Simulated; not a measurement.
## Carrier properties of GaP under load (space group P6_3mc)

Consider the following.

```yaml
crystal:
  lattice:
    - [3.85533, 0.00000, 0.00000]
    - [-1.92766, 3.33881, 0.00000]
    - [0.00000, 0.00000, 6.35289]
  atoms:
    - { symbol: Ga, position: [0.33333, 0.66667, 0.00048] }
    - { symbol: Ga, position: [0.66667, 0.33333, 0.50048] }
    - { symbol: P, position: [0.33333, 0.66667, 0.37452] }
    - { symbol: P, position: [0.66667, 0.33333, 0.87452] }
```

Method: r2SCAN with spin-orbit coupling, rigid bands (plane waves, PAW). Condition of this run: hydrostatic pressure of -1.4 GPa (compression positive) (the target of the relaxation). Geometry: cell and atoms relaxed with PBEsol, then loaded as said.

```json
{
 "band_gap": "1.68 eV",
 "electron conductivity mass (300 K, dilute)": "0.23 (x), 0.23 (y), 0.42 (z) mₑ",
 "hole conductivity mass (300 K, dilute)": "0.59 (x), 0.59 (y), 0.92 (z) mₑ",
 "effective density of states N_c (300 K)": "1.2e19 cm⁻³",
 "effective density of states N_v (300 K)": "1.3e19 cm⁻³",
 "density_of_states_mass_electrons": "0.61 mₑ",
 "density_of_states_mass_holes": "0.64 mₑ",
 "Seebeck coefficient, n-type 1e19 cm⁻³, 300 K": "-376 μV/K",
 "best n-type power factor at 300 K for τ = 10 fs (best axis; densities from 1e16 to 1e21 cm⁻³ tried, whether or not they can be reached)": "63 μW/(cm·K²) at 3e20 cm⁻³",
 "Seebeck coefficient, p-type 1e19 cm⁻³, 300 K": "283 μV/K",
 "best p-type power factor at 300 K for τ = 10 fs (best axis; densities from 1e16 to 1e21 cm⁻³ tried, whether or not they can be reached)": "6.9 μW/(cm·K²) at 1e20 cm⁻³"
}
```

Rigid bands; masses and Seebeck coefficients take one relaxation time τ for all states and one kind of carrier; polarons and phonon drag are left out. Geometry: cell and atoms relaxed with PBEsol.

GaP under load (space group P6_3mc) is not the form stable at room temperature and pressure; it is a metastable, high-pressure, high- or low-temperature or hypothetical form.
